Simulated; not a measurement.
Input for TaN(111), Ta-ended-slab alone, frozen as in the stack:

Input:
```yaml
crystal:
  lattice:
    - [5.220330284, -0.000000028, 0.0]
    - [-2.610165117, 4.520938656, 0.0]
    - [0.0, 0.0, 34.923]
  atoms:
    - { symbol: Ta, position: [0.332624006, 0.329668739, 0.256588843] }
    - { symbol: Ta, position: [0.670331261, 1.002955267, 0.256588843] }
    - { symbol: Ta, position: [-0.002955267, 0.667375994, 0.256588843] }
    - { symbol: N, position: [0.329482039, 0.983588159, 0.292998918] }
    - { symbol: N, position: [0.65410612, 0.670517961, 0.292998918] }
    - { symbol: N, position: [0.016411841, 0.34589388, 0.292998918] }
    - { symbol: Ta, position: [0.0, 0.0, 0.330226214] }
    - { symbol: Ta, position: [0.333333333, 0.666666667, 0.335841396] }
    - { symbol: Ta, position: [0.666666667, 0.333333333, 0.326871193] }
    - { symbol: N, position: [0.343686087, 0.315281506, 0.367349807] }
    - { symbol: N, position: [0.684718494, 1.028404581, 0.367349807] }
    - { symbol: N, position: [-0.028404581, 0.656313913, 0.367349807] }
    - { symbol: Ta, position: [0.328100888, 0.979290652, 0.404906941] }
    - { symbol: Ta, position: [0.651189764, 0.671899112, 0.404906941] }
    - { symbol: Ta, position: [0.020709348, 0.348810236, 0.404906941] }
    - { symbol: N, position: [0.0, 0.0, 0.443520004] }
    - { symbol: N, position: [0.333333333, 0.666666667, 0.44681203] }
    - { symbol: N, position: [0.666666667, 0.333333333, 0.439726509] }
    - { symbol: Ta, position: [0.342219075, 0.331905727, 0.48126895] }
    - { symbol: Ta, position: [0.668094273, 1.010313348, 0.48126895] }
    - { symbol: Ta, position: [-0.010313348, 0.657780925, 0.48126895] }
  symmetry: { detect: true }
basis:
  ecutwfc: 420
  ecutrho_ratio: 4
  xc_grid: 2
kpoints:
  mp_grid: { grid: [7, 7, 1] }
hamiltonian:
  xc: pbe
  dispersion: d3bj
  pseudopotentials: { kind: paw }
scf:
  n_extra_bands: 31
  occupations: { method: fermi_dirac, width: 0.05 }
output:
  forces: true
  eigenvalues: true
efield:
  axis: 3
  dipole_correction: true
```

These are PBE+D3(BJ) (plane waves to 420 eV, PAW) values and carry that method's errors. Scalar-relativistic, without spin–orbit coupling; the runs are not spin-polarised. Its k-point mesh 7×7×1, Fermi–Dirac width 0.05 eV. A dipole correction is on.

Task: What does the end of the output print (band table and long remarks left out, numbers rounded to eight decimals)?

Result: 
```
SCF converged after 9 iterations
Free energy (F): -122658.774523 eV
Harris-Foulkes:  -122658.774523 eV  (|F-HF|=3.71e-8)
Internal energy: -122658.659681 eV  (E = F + TS)
E sigma→0 (E₀):  -122658.717102 eV
Entropy (-TS):   -0.114842 eV (-5.469 meV/atom)
Fermi energy:    2.698649 eV
Dipole field:    D = -0.002909 V/Å  (p = -0.013252 e·Å, saw-weighted, corrected)
Work function:   Φ+ = 5.1265 eV   Φ− = 5.0249 eV
Levels:          The Fermi level and band energies are counted from a zero that moves with the ramp; work functions are not
--- Per-component energies (eV) ---
  E_band       = -4379.807276
  E_kinetic    = 5603.782469
  E_local      = -477122.483542  (includes V_loc(G=0)·N_el)
  E_nonlocal   = 582.523623
  E_hartree    = 235618.589317
  E_xc         = -3170.963675
  E_vxc        = -3148.177826  (∫ρ·V_xc dr)
  E_paw        = -101908.478500  (= ΣΔE_a)
  E_vpaw       = -1532.603265  (= ΣTr[D̂ρ^β])
  E_aug_tail   = 0.002780  (compensation charges beyond the density's cutoff)
  E_efield     = 0.000019  (sawtooth field / dipole correction)
  E_vefield    = -0.012475  (∫n·V_field dr)
  E_ewald      = 217746.673710
  E_disp       = -8.305883  (pairwise vdW)
  E_smearing   = -0.114842  (= −TS)
  E_closure    = 0.000000  (closes the sum)
  Σ components = -122658.774523   (vs F -122658.774523, Δ=0.00e0)
--- Forces (eV/Å), atoms counted from 1 ---
  atom   1  Ta     0.01004536    -0.00288960    -0.10020506
  atom   2  Ta    -0.00252021     0.01014434    -0.10020506
  atom   3  Ta    -0.00752514    -0.00725474    -0.10020506
  atom   4  N     -0.02135792     0.00999514    -0.01646125
  atom   5  N      0.01933501     0.01349893    -0.01646125
  atom   6  N      0.00202291    -0.02349407    -0.01646125
  atom   7  Ta     0.00000000    0.00000000     0.08590006
  atom   8  Ta    0.00000000     0.00000000     0.05612109
  atom   9  Ta    0.00000000    0.00000000     0.14408469
  atom  10  N     -0.01736251    -0.00784201     0.11294663
  atom  11  N      0.01547263    -0.01111537     0.11294663
  atom  12  N      0.00188988     0.01895738     0.11294663
  atom  13  Ta    -0.13281655    -0.04411351    -0.02395206
  atom  14  Ta     0.02820485     0.13707926    -0.02395206
  atom  15  Ta     0.10461170    -0.09296575    -0.02395206
  atom  16  N     0.00000000    0.00000000    -0.10219646
  atom  17  N      0.00000000    0.00000000    -0.01708005
  atom  18  N     0.00000000    0.00000000     0.68072561
  atom  19  Ta    -0.49922062    -0.09801970    -0.25485299
  atom  20  Ta     0.33449786    -0.38332788    -0.25485299
  atom  21  Ta     0.16472276     0.48134759    -0.25485299
  max |Σ_I F_I| component: 1.93e-5 eV/Å
```

Cost: about 90 core-seconds (a rough figure).
